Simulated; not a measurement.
The parent structure is CaO in the rock salt structure (space group Fm-3m, No. 225; a = 4.8308 Å).

Level of theory: PBE (plane waves to 420 eV, PAW, spin-orbit coupling left out).

Base values:

* **Gap between the host's bands**: 3.66 eV
* **Gap character**: indirect, Γ → X

The change: 0.0423 holes added to each cell, a density of 1.5×10^21 cm⁻³, with a uniform compensating background at fixed cell and a 300 K Fermi–Dirac width.

Q: Estimate the effect on the gap between the host's bands, Fermi level from band edge and gap character.

A: The gap between the host's bands grows by 0.09 eV (3.66 eV → 3.75 eV); the Fermi level relative to the doped band's edge (positive inside the band; to 0.05 eV) comes out as +0.10 eV; the gap character stays indirect, Γ → X.

Charged cell with a jellium background: band edges are those of the host's band count, energies are not comparable with the neutral cell, and many-body gap narrowing is missing. No phonon test of stability was made.

The program is a quantum-chemistry and plane-wave code.
